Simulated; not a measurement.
## CsCl-type RhAl (model structure): enthalpy of formation by level of theory

No measured value is used here.

```json
[
 {"level (code)": "PBE-D3(BJ)", "value (eV/atom)": "-1.117"},
 {"level (code)": "PBE-D4", "value (eV/atom)": "-1.108"},
 {"level (code)": "rVV10", "value (eV/atom)": "-1.042"}
]
```

Each level is taken at its own relaxed cell. The program's density-functional and Hartree–Fock values are scalar-relativistic unless marked +SOC, with PAW data made under PBE.

A model structure was made by putting elements into a prototype or built by hand; it is no filed structure, need not be a known phase, and can be a saddle point held by its symmetry.

The program is an electronic-structure code.
